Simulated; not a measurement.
The parent structure is BeSe in the zinc blende structure (space group F-43m, No. 216; a = 5.162 Å).

Computed with plane-wave PAW DFT at the r2SCAN level (unnamed code 500 eV), no spin-orbit coupling.

Base values:

The smallest direct gap comes out as 5.04 eV and the band gap is 3.12 eV. The hole mass is 0.25, 0.48, 0.48 mₑ (at Γ) and the pressure is 0.00 GPa.

Perturbation: the cell is scaled by 1.0061 in all directions; the atoms relax in the strained cell.

Problem. Estimate the effect on the smallest direct gap.

Solution. The smallest direct gap drops by 0.143 eV, from 5.04 eV to 4.89 eV.

Problem. What does the calculation give for the band gap after the change?

Solution. The band gap goes up by 0.04 eV, from 3.12 eV to 3.16 eV.

Problem. Estimate the effect on the hole mass.

Solution. The hole mass (degenerate bands, along [100]) changes from 0.25, 0.48, 0.48 mₑ (at Γ) to 0.25, 0.49, 0.49 mₑ (at Γ).

Problem. Predict the new pressure.

Solution. The pressure goes from zero to -1.40 GPa.

Masses are band curvatures over ±0.01 Å⁻¹ around the edge. No phonon test of stability was made.
